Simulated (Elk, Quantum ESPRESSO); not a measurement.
# Code comparison for HoCr2Si2C (P4/mmm, 6 atoms in the cell)

Self-consistent single point.

```
CELL_PARAMETERS angstrom
      3.93624     0.00000     0.00000
      0.00000     3.93624     0.00000
      0.00000     0.00000     5.31955
ATOMIC_POSITIONS crystal
  Ho 0.00000 0.00000 0.50000
  Cr 0.00000 0.50000 0.00000
  Cr 0.50000 0.00000 0.00000
  Si 0.50000 0.50000 0.27888
  Si 0.50000 0.50000 0.72112
  C  0.00000 0.00000 0.00000
```
Moments meant for the start (each program seeds them in its own way; μB, in the order of the atoms Ho Cr Cr Si Si C): 4.0 3.0 3.0 0.0 0.0 0.0.

All programs got the same cell, k-point mesh and kind of occupations, and the same starting moments (in Elk's words: spinpol = true; swidth = 0.00367493 Ha); potentials, basis and cutoffs are each program's usual ones.

```csv
code,model,size of the net moment (μB/atom),cutoff
Elk,"PBEsol, all-electron FP-LAPW, Elk's shipped species files, APW+lo basis with extra local orbitals",0.52,rgkmax 7.5
Quantum ESPRESSO,"PBEsol, SSSP 1.1.2 efficiency (PBE) pseudopotentials",0.78,50 Ry
```

The net moments differ, which can mean other magnetic states; other values may part for that reason too.

The spread over the programs that give each value: size of the net moment within 0.26 μB/atom.

The starting cell comes from a database of computed structures (which also holds hypothetical and non-ambient phases and stackings), without a prior relaxation at this level. On Elk's run: Spin-orbit coupling is off. Ho and Cr can both carry moments, so parallel and antiparallel orders are possible. With U or open f shells several self-consistent states can exist. The f electrons are in the valence without U or exact exchange, which can misplace them near the Fermi level. Spin-orbit terms, which matter for f shells, are left out. Values depend on the basis (sphere radii, cutoffs, local orbitals), which need not be converged.

**Question.** Why do the programs differ, and what cannot be compared?

**Answer.** The programs ended in different magnetic states: in Elk the small Cr moments (−0.18 μB each) point against that of Ho, in Quantum ESPRESSO (0.49 μB each) along it. Further differences can come from the potentials, where these differ, and from what each basis and cutoff leave unconverged. The zero of total energies and Fermi levels follows the potentials and each program's conventions, so they are not compared here. Elk treats all electrons, but the usual bases taken here (sphere radii, linearisation, local orbitals, empty states) were not tested for convergence, so the values are no reference for the others. Site moments depend on each program's spheres or projections; the total moment of the cell does not.

Left out of this page: unnamed code (unsound by tests on forces, stress, charge or solver warnings); FLEUR (stopped by limits of time or memory).
